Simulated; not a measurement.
MgSe (model structure, started from the alpha GeTe type, Fm-3m, No. 225, 2 atoms in the cell): lattice parameter a by level of theory

No measured value is used here.

Put these levels in order of the lattice parameter a that they give for MgSe (model structure, started from the alpha GeTe type, Fm-3m, No. 225, 2 atoms in the cell), smallest first: PBE, PBE-D3(BJ), PBEsol.

PBE-D3(BJ) (5.424 Å), PBEsol (5.450 Å), PBE (5.509 Å)

The program's density-functional and Hartree–Fock values are scalar-relativistic unless marked +SOC, with PAW data made under PBE.

A model structure was made by putting elements into a prototype or built by hand; here it ended with the formula and space group of a phase in our tables.
